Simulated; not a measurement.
Results of r²SCAN (PAW) for SrSnO3 (I4/mcm, No. 140, 10 atoms in the cell; start mp-12867; a measured phase of this formula has another space group).

Numerical settings: plane-wave cutoff 560 eV, 8×8×8 k mesh, Fermi–Dirac smearing 0.01 eV, scalar-relativistic PAW data made under PBE.

Cell (relaxed at this level):

```cif
data_O12Sn4Sr4
_chemical_formula_sum 'Sr4 Sn4 O12'
_space_group_name_H-M_alt 'I4/mcm'
_space_group_IT_number 140
_space_group_name_Hall '-I 4 2c'
_cell_length_a 5.67432
_cell_length_b 5.67432
_cell_length_c 8.22295
_cell_angle_alpha 90.000
_cell_angle_beta 90.000
_cell_angle_gamma 90.000
loop_
_atom_site_label
_atom_site_type_symbol
_atom_site_symmetry_multiplicity
_atom_site_Wyckoff_symbol
_atom_site_fract_x
_atom_site_fract_y
_atom_site_fract_z
_atom_site_occupancy
Sr1 Sr 4 b 0.00000 0.50000 0.25000 1
Sn1 Sn 4 c 0.00000 0.00000 0.00000 1
O1 O 8 h 0.30194 0.19806 0.00000 1
O2 O 4 a 0.00000 0.00000 0.25000 1
```
(The calculation used a cell of 10 atoms; values per cell refer to that cell.)

### Question
Estimate the band gap and smallest direct gap on the k points sampled that the calculation returns.

### Answer

- band gap = 2.58 eV
- smallest direct gap on the k points sampled = 2.59 eV

Spin–orbit coupling is not included.

Static lattice: no zero-point or thermal effects.

A start named mp-… is a Materials Project structure, which need not be a measured phase.

The program is a code for electronic structure.
